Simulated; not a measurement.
Starting structure for the (20-23) surface of hcp Lu in its 1x1 cell, outermost plane spacing 0.19 Å in the ideal cut.

```yaml
crystal:
  lattice:
    - [3.50679, 0.00000, 0.00000]
    - [-1.75339, 14.22742, 0.00000]
    - [0.00000, 0.00000, 27.00000]
  atoms:
    - { symbol: Lu, position: [0.51409, 0.02818, 0.30202] }
    - { symbol: Lu, position: [0.63339, 0.26678, 0.30922] }
    - { symbol: Lu, position: [0.22991, 0.45983, 0.34521] }
    - { symbol: Lu, position: [0.34922, 0.69844, 0.35241] }
    - { symbol: Lu, position: [0.94574, 0.89148, 0.38841] }
    - { symbol: Lu, position: [0.06505, 0.13009, 0.39561] }
    - { symbol: Lu, position: [0.66157, 0.32313, 0.43161] }
    - { symbol: Lu, position: [0.78087, 0.56174, 0.43881] }
    - { symbol: Lu, position: [0.37739, 0.75479, 0.47480] }
    - { symbol: Lu, position: [0.49670, 0.99340, 0.48200] }
    - { symbol: Lu, position: [0.09322, 0.18644, 0.51800] }
    - { symbol: Lu, position: [0.21252, 0.42505, 0.52520] }
    - { symbol: Lu, position: [0.80905, 0.61809, 0.56119] }
    - { symbol: Lu, position: [0.92835, 0.85670, 0.56839] }
    - { symbol: Lu, position: [0.52487, 0.04975, 0.60439] }
    - { symbol: Lu, position: [0.64418, 0.28836, 0.61159] }
    - { symbol: Lu, position: [0.24070, 0.48140, 0.64759] }
    - { symbol: Lu, position: [0.36000, 0.72001, 0.65479] }
    - { symbol: Lu, position: [0.95653, 0.91305, 0.69078] }
    - { symbol: Lu, position: [0.07583, 0.15166, 0.69798] }
```

Method: PBE (plane waves to 420 eV, PAW).

Set-up: 20 atoms, 10.7 Å thick at the start; mesh 11x3x1; 0.1 eV smearing; dipole correction on; all atoms relaxed; held to the part of the start's symmetry that mesh and held atoms allow; no spin, no spin-orbit, no U.

Which atoms move most when this structure relaxes, how far, and what energy is gained?

the energy falls by 0.32 eV. Moves over a fifth of the largest (Å, atoms counted from 1):

```tsv
atom	Δx	Δy	Δz
Lu1	0.00	-0.41	0.24
Lu20	0.00	0.41	-0.24
Lu5	0.00	-0.03	0.25
Lu16	0.00	0.03	-0.25
Lu2	0.00	-0.20	0.05
Lu19	0.00	0.20	-0.05
Lu4	0.00	0.13	0.03
Lu17	0.00	-0.13	-0.03
Lu8	0.00	0.02	-0.12
Lu13	0.00	-0.02	0.12
Lu6	0.00	-0.09	-0.06
Lu15	0.00	0.09	0.06
```

Path of the relaxation:

```tsv
step	E − E_final (eV)	largest force component (eV/Å)
1	0.318	0.460
2	0.068	0.161
3	0.016	0.102
4	0.001	0.032
5	0.000	0.012
```
